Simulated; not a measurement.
Consider C in the diamond structure (space group Fd-3m, No. 227).

```
CELL_PARAMETERS angstrom
      0.00000     1.78579     1.78579
      1.78579     0.00000     1.78579
      1.78579     1.78579     0.00000
ATOMIC_POSITIONS crystal
  C  0.00000 0.00000 0.00000
  C  0.25000 0.25000 0.25000
```

Cartesian axes are those of the cell as printed.

Method: PBE, spin-orbit coupling left out.

Base values:

```
Property              Result
-------------------  -------
Band gap             4.13 eV
Smallest direct gap  5.58 eV
```

It is then changed as follows: tensile biaxial strain of 1.25 % in the plane normal to [111], as in epitaxy on a mismatched substrate; the out-of-plane cell vector and the atoms relax.

### Question
Estimate the effect on the band gap, smallest direct gap and out-of-plane strain.

### Answer
The band gap drops by 0.07 eV to 4.06 eV; the smallest direct gap drops by 0.20 eV, from 5.58 eV to 5.38 eV; the out-of-plane strain amounts to -0.13 %.

Stability against distortions was not tested.
